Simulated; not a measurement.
Results of PBE-D3(BJ) (PAW) for RhCl3 (C2/m, No. 12).

Problem. Estimate the interlayer binding energy and layer repeat distance that the calculation returns.

Solution. 
* **interlayer binding energy**: 14.1 meV/Å²
* **layer repeat distance**: 5.691 Å

The computed numbers hold no vibrational or temperature effects.
